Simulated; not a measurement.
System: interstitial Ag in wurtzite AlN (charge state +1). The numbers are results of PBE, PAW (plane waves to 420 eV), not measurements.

Settings: 72 host sites, the relaxed PBE lattice, a 2×2×2 k-point mesh shifted by half a step along c, smearing 0.01 eV, spin-restricted, no image-charge correction. No zero-point or tunnelling terms. The charge state is imposed; whether it is stable for some Fermi level was not computed. Sites that were not tried may lie lower.

The step: a concerted move, in which Ag travels most; the atom moves 1.55 Å along (0.00, -0.49, 0.00) of the unit cell; the moving atom starts with neighbours Al at 2.26, 2 Al at 2.49, 2 Al at 2.61; N at 2.06, 2 N at 2.32, 2 N at 2.59 Å and ends with Al at 2.26, 2 Al at 2.49, 2 Al at 2.61; N at 2.06, 2 N at 2.32, 2 N at 2.59 Å.

### Question
Estimate the migration barrier of this step that PBE, PAW returns for this input.

### Answer
76 kJ/mol, the same both ways. At the saddle the moving atom has neighbours Al at 2.39, Al at 2.42, Al at 2.45, Al at 2.65, Al at 2.79, Al at 2.82; 2 N at 2.22, N at 2.23, N at 2.64, N at 2.75, N at 2.78 Å. The saddle point's order was not checked.
